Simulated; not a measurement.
Defect calculation: Sb on the Sn site (Sb_Sn) in orthorhombic SnSe

Computed with PBE-D3(BJ), PAW (plane waves to 420 eV). A supercell of 72 sites (1×3×3 repeats of a cell of 8 atoms) was used; the energies come from a 2×2×2 shifted sampling of its zone. Site at the start: the Sn site. Finite-size correction: monopole term and site-potential alignment. Dielectric constants: PBE linear response of the host. Host gap at this level: 0.42 eV. A cell of this size leaves errors of a few tenths of an eV. Levels are measured in PBE's own, too narrow, gap. Spin–orbit coupling is left out, which matters for these heavy elements. Each state is the lowest found from its start.

Formation energies E_f are given with the Fermi level at the valence-band maximum. Chemical conditions: Se-rich (Δμ(Sn) = -0.92 eV, Δμ(Sb) = -0.66 eV, bounded by Sb2Se3 (Pnma); SnSe2, which forms before elemental Se does, was left out, so this limit is more Se-rich than SnSe can really reach, and E_f would shift at the true limit). Reference phases: Sb: rhombohedral Sb, Sn: beta tin.

Charges with a result: +1, 0, −1. Others weren't obtained, and one of them could lie lower, also by skipping a charge.

| charge | moment (μB) | point group | largest move off a lattice site (Å) | image correction with alignment (eV) | E_f, Se-rich (eV) |
|---|---|---|---|---|---|
| +1 | not spin-polarised | Cs | 0.16 | 0.05 | 0.20 |
| 0* | quenched | – | 0.11 | – | – |
| −1* | not spin-polarised | C1 | 0.25 | – | – |

* At this level the carrier isn't localised at the defect: at charge 0 electrons occupy the conduction band; at charge −1 electrons occupy the conduction band. Such a state is shallow or no state of the defect, and this cell gives it no level.

Point groups are those of the whole cell at tolerances of 0.03 and 0.1 Å ("near" where only the looser one holds); none is given for unsettled states.

Starting moments that weren't kept: charge 0 began with 1 μB and ended with 0.0.

Flagged in the runs: a host whose relaxation on this sampling wasn't shown to rest, a strain field that reaches the edge of the cell.

All states together cost around 5 core-hours (rough).
